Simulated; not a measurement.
Consider Sn in the diamond structure (space group Fd-3m, No. 227; a = 6.569 Å).

Calculations: r2SCAN (PAW; 500 eV plane waves; without spin-orbit coupling), earlier PAW set.

One change was made to it. Results:

```tsv
quantity	base	after
band gap	zero	0.78 eV
lattice parameter a	6.569 Å	5.444 Å
```

Q: Which of these changes matches the shifts?
A. Sn → Si
B. Sn → Pb
C. Sn → Ni

A: A, Sn → Si. For comparison, the band gap in the other runs: Sn → Pb gives zero; Sn → Ni gives zero.

The magnetic state is the one reached from the starting moments; the real material's order can differ, and small cells can't hold many antiferromagnetic ones. No phonon test of stability was made. As relaxed here, Ni is a hypothetical phase, not in the database extracts checked. For Pb in this form, whether it has been made was not checked. This is not the structure that Pb has at room temperature and ambient pressure.
